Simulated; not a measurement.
In a bare Pt wire along [110], 9 atoms a period, spin-degenerate bands cross the Fermi level 13 times between Γ and the zone edge.

All values below come from PBE (plane waves to 420 eV, PAW). Mesh 1×1×22. No spin polarisation, so a magnetic state wasn't tested. Isolated but for its images some 11 Å away. An idealised model, cut from the bulk lattice. It keeps the symmetry and period of its start, so it need not be a minimum against all distortions. Values not marked SOC lack spin–orbit coupling.

Problem. What are the conductance and the two-terminal resistance of a perfect, endless piece?

Solution. Each crossing on the half of the zone with k > 0 has a partner at −k, so it gives one mode in each direction. Counting spin there are 26 modes, each carrying e²/h = 38.74 μS. G = 26 × 38.74 = 1007.2 μS and R = 1/G = 0.99 kΩ, whatever the length. Scattering by phonons, roughness and contacts can only raise R.
